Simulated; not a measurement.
Consider MgTe in the wurtzite structure (space group P6_3mc, No. 186; a = 4.561 Å, c = 7.412 Å). Axes: x lies along a and z along c of the hexagonal cell.

Calculations: PBEsol (plane waves to 420 eV, PAW, scalar-relativistic without spin-orbit coupling).

Before the change:

| Item | Result |
|---|---|
| Electron mass | 0.15 mₑ along c, 0.17 mₑ across (at Γ) |
| Valence-band top at Γ | 0.00, -0.02, -0.02 eV |
| Band gap | 2.39 eV |

The change: a pure shear with ε_xz = ε_zx = 0.0133, atoms relaxed at fixed cell.

Problem. What does the calculation give for the electron mass after the change?

Solution. The electron mass goes from 0.15 mₑ along c, 0.17 mₑ across (at Γ) to 0.15 mₑ along z, 0.17 mₑ across (at Γ).

Problem. Predict the new valence-band top at Γ.

Solution. The valence-band top at Γ (three highest levels, from the VBM) changes from 0.00, -0.02, -0.02 eV to 0.00, -0.06, -0.11 eV.

Problem. What happens to the band gap?

Solution. The band gap drops by 0.05 eV (2.39 eV → 2.34 eV).

With Te present, leaving out spin-orbit coupling can change the band edges. The cells carry an imposed strain or load. Masses are band curvatures over ±0.01 Å⁻¹ around the edge. No phonon test of stability was made.

The program is a first-principles code.
